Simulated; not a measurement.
**By hand: reaction energy**

We look at the reaction energy. Reaction: 2 SnO (P4/nmm) → SnO2 (rutile) + Sn (white tin). Negative: the products are lower in energy.

SnO2 (rutile, P4₂/mnm), 6 atoms in the cell. Conventional cell: a = 4.794 Å, b = 4.794 Å, c = 3.230 Å, α = 90.00°, β = 90.00°, γ = 90.00°.

SnO (P4/nmm), 4 atoms in the cell; metallic (partly filled levels) with PBE. Conventional cell: a = 3.8360 Å, b = 3.8360 Å, c = 4.7584 Å, α = 90.00°, β = 90.00°, γ = 90.00°.

Setting: static, neutral cells (PAW) whose structures rest at the PBE+D3(BJ) level. The program runs with its PAW set soft_1. Other levels take these structures. The lattices are those relaxed with PBE+D3(BJ), so at other levels the solids can be strained, which adds to the spread. A dispersion term (D3(BJ), or D4 for r2SCAN) was computed beside these levels and is taken off wherever the name lacks it. Spin-orbit coupling is left out.

Total energies of the cells in eV, at zero smearing width. They compare only within one column; the weights balance every element.

```
cell            atoms  weight        r2SCAN           LDA
--------------  -----  ------  ------------  ------------
SnO2 (rutile)       6      +1  -14352.53977  -13980.45621
Sn (white tin)      2      +1  -12077.15917  -11759.17365
SnO (P4/nmm)        4      −2  -13214.79411  -12869.90947
```

r2SCAN: (-14352.53977) + (-12077.15917) − 2 × (-13214.79411) = -0.111 eV; dividing by 2 gives -0.06 eV.

LDA: (-13980.45621) + (-11759.17365) − 2 × (-12869.90947) = 0.189 eV; dividing by 2 gives 0.09 eV.

What follows from the r2SCAN value: Per mole of the reaction as written, -0.055 eV × 96.485 = -5.3 kJ.
